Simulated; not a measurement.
Start of a relaxation of rock-salt TaC (1 1 1) on cubic KTaO3 (1 1 1) (film strained to the substrate, started from cuts of the bulks and a machine-learned relaxation; slabs K6O18Ta5 and C12Ta12, which can lie off the formulas), prepared with a machine-learned potential:

```xyz
53
Lattice="5.6916 0.0000 -0.0316 -2.8458 4.9291 -0.0026 -0.3788 -2.1502 24.4358" Properties=species:S:1:pos:R:3 pbc="T T T"
K      2.7434     0.3557     1.2037
O      1.3444     2.9642     0.7538
O      0.1497     0.1514     0.7332
O     -1.5018     2.7841     0.1433
K     -0.0902     2.0599     3.2484
Ta     2.7037     3.7079     2.1231
O      1.3588    -0.4697     3.1648
O      2.8124     2.0248     3.0745
O      4.2239    -0.4179     3.1870
K      2.7852     3.7357     5.6789
Ta     2.7543     0.4406     4.5466
O      4.1745     1.2834     5.5011
O     -0.0848     3.7413     5.5259
O      1.3190     1.2871     5.4646
K      2.8192     0.4601     8.0706
Ta    -0.0407     2.0937     6.9172
O      1.3934     2.9082     7.8398
O     -0.0326     0.4590     7.8859
O     -1.4554     2.9325     7.9340
K      0.1100     2.1132    10.4824
Ta     2.8836     3.7229     9.2581
O      1.3357    -0.3342    10.3547
O      2.7595     2.1410    10.2725
O      4.1835    -0.3988    10.1439
K     -2.6239     3.7195    12.7862
Ta     3.1102     0.3586    11.6393
O     -1.2304     1.2743    12.3933
O      0.2477     3.8499    12.7591
O      1.7547     1.2389    13.2447
C     -0.8480     2.4540    14.8304
C      4.8814    -0.8194    15.5027
C      2.0031     0.8677    14.4253
C      1.1215     2.4459    17.1758
C      1.1841    -0.8007    17.1416
C      3.9601     0.8333    17.1666
C     -2.6369     2.4951    19.6458
C      3.0770    -0.7990    19.6240
C      0.2137     0.8299    19.6334
C     -0.7153     2.4796    22.2151
C     -0.6497    -0.7992    22.1190
C      2.0527     0.8903    22.0820
Ta     3.0791     2.3326    15.8705
Ta     2.8340    -0.7885    15.6185
Ta     0.2036     0.9784    15.8428
Ta    -0.7268     2.5126    18.3506
Ta     4.9248    -0.8140    18.1780
Ta     2.0988     0.7924    18.3734
Ta     1.1689     2.4939    20.8062
Ta     1.1511    -0.8132    20.8248
Ta    -1.6367     0.8740    20.7843
Ta    -2.6725     2.4189    23.2659
Ta     3.1743    -0.6200    23.0316
Ta     0.2215     0.7802    23.3398
```

All values below come from PBE (plane waves to 420 eV, PAW). Scalar-relativistic, without spin–orbit coupling; the runs are not spin-polarised. Its k-point mesh 5×5×1, Fermi–Dirac width 0.05 eV.

Held fixed: cell quantities a, b, gamma; free forces relaxed under 0.04 eV/Å.

Q: What does it relax into, and how much energy is released?

A: The energy falls by 3.533 eV, and the end has space group P1.

```xyz
53
Lattice="5.6881 -0.0007 -0.2037 -2.8441 4.9294 0.0813 -1.1018 -2.1503 27.1830" Properties=species:S:1:pos:R:3 pbc="T T T"
K      2.6995     0.5697     1.2848
O      1.4097     3.0823     0.8404
O      0.2355     0.1401     0.7987
O     -1.2677     2.8643     0.0792
K     -0.0865     2.2419     3.3591
Ta     2.6476     3.8952     2.2219
O      1.3663    -0.2665     3.2764
O      2.8223     2.2280     3.1694
O      4.2161    -0.1909     3.1877
K      2.8160     3.8886     5.7034
Ta     2.7525     0.6016     4.6138
O      4.2266     1.4343     5.5363
O     -0.0235     3.9100     5.6537
O      1.3790     1.4404     5.6028
K      2.8895     0.5341     8.0566
Ta    -0.0012     2.2156     7.0565
O      1.4624     3.0950     7.9395
O      0.0644     0.6316     8.0424
O     -1.3629     3.0912     8.0803
K      0.1091     1.9801    10.7761
Ta     2.9244     3.7220     9.2871
O      1.4509    -0.3178    10.4818
O      2.9135     2.1157    10.1107
O      4.4396    -0.2696    10.2773
K     -3.5106     3.0633    14.6912
Ta     3.0281     0.1165    11.5898
O     -2.5350     1.4776    12.9605
O      0.3314     3.6044    12.7358
O      1.3596     0.2352    15.4736
C     -1.7594     2.4542    17.5461
C      4.0467    -0.7779    17.3510
C      1.6164    -0.0765    16.5618
C      0.3195     2.4208    19.8154
C      0.3164    -0.7774    19.8098
C      3.1013     0.8341    19.7009
C     -3.3981     2.4678    22.4541
C      2.2912    -0.8059    22.2604
C     -0.5465     0.8333    22.3585
C     -1.4182     2.4780    25.0276
C     -1.3495    -0.7920    24.9547
C      1.3945     0.8684    24.8563
Ta     2.2352     2.6919    18.4907
Ta     2.2380    -0.9846    18.4192
Ta    -0.9463     0.8573    18.5905
Ta    -1.4983     2.5054    21.2209
Ta     4.1512    -0.8417    21.0322
Ta     1.2784     0.8356    20.9393
Ta     0.4558     2.4244    23.6084
Ta     0.3994    -0.7965    23.6245
Ta    -2.3972     0.8488    23.6370
Ta    -3.3195     2.4329    26.1568
Ta     2.5040    -0.6615    25.7418
Ta    -0.4732     0.8258    26.1595
```
